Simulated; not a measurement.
End structure of OH on monolayer 1H MoS2, one in a 3x3 cell, started at the site 'over Mo at depth 1.6 Å':

Host crystal: monolayer 1H MoS2, with a band gap (PBE, scalar-relativistic without spin-orbit coupling).

```yaml
crystal:
  lattice:
    - [9.55396, 0.00000, 0.00000]
    - [-4.77698, 8.27397, 0.00000]
    - [0.00000, 0.00000, 22.50000]
  atoms:
    - { symbol: Mo, position: [0.11083, 0.22149, 0.50085] }
    - { symbol: Mo, position: [0.11100, 0.55543, 0.50015] }
    - { symbol: Mo, position: [0.11048, 0.88926, 0.50024] }
    - { symbol: Mo, position: [0.44425, 0.22242, 0.49950] }
    - { symbol: Mo, position: [0.44444, 0.55556, 0.50000] }
    - { symbol: Mo, position: [0.44444, 0.88921, 0.49999] }
    - { symbol: Mo, position: [0.77781, 0.22237, 0.49980] }
    - { symbol: Mo, position: [0.77776, 0.55558, 0.49964] }
    - { symbol: Mo, position: [0.77743, 0.88878, 0.49994] }
    - { symbol: S, position: [0.21887, 0.10988, 0.56943] }
    - { symbol: S, position: [0.22274, 0.44558, 0.56976] }
    - { symbol: S, position: [0.22266, 0.77752, 0.56963] }
    - { symbol: S, position: [0.55600, 0.11118, 0.56939] }
    - { symbol: S, position: [0.55629, 0.44525, 0.56933] }
    - { symbol: S, position: [0.55542, 0.77784, 0.56945] }
    - { symbol: S, position: [0.88684, 0.11074, 0.56955] }
    - { symbol: S, position: [0.88843, 0.44442, 0.56930] }
    - { symbol: S, position: [0.88724, 0.77649, 0.56942] }
    - { symbol: S, position: [0.22133, 0.11111, 0.43046] }
    - { symbol: S, position: [0.22182, 0.44374, 0.43087] }
    - { symbol: S, position: [0.22190, 0.77787, 0.43073] }
    - { symbol: S, position: [0.55543, 0.11127, 0.43033] }
    - { symbol: S, position: [0.55521, 0.44442, 0.43024] }
    - { symbol: S, position: [0.55519, 0.77778, 0.43049] }
    - { symbol: S, position: [0.88951, 0.11123, 0.43066] }
    - { symbol: S, position: [0.88941, 0.44462, 0.43037] }
    - { symbol: S, position: [0.88912, 0.77836, 0.43039] }
    - { symbol: O, position: [0.15347, 0.10443, 0.64794] }
    - { symbol: H, position: [0.20915, 0.05742, 0.66941] }
```

Slab: 29 atoms; k 2x2x1, smearing 0.01 eV, dipole-corrected; single point; no symmetry held, on the structure that PBE left; spin-polarised, ending with about 1.0 μB a cell; orders that need a larger cell were not tried, no spin-orbit, no U, no dispersion correction. The program's check for a lower electronic state was not made. At the end it is bonded to S. In PBE it is, or lies within 0.03 eV of, the lowest of the starts that converged; the order may differ at this level.

A negative adsorption energy means that the adsorbate is more stable on the surface than in its reference.

Task: Estimate the adsorption energy against H2O(g) − ½ H2(g) at the same level that the program with r2SCAN, at the PBE geometry and the start's symmetry returns for this input.

Result: 2.53 eV

Task: Give the change of the step from the bottom to the top vacuum level, against the clean slab at the level r2SCAN, at the PBE geometry and the start's symmetry.

Result: -0.12 eV
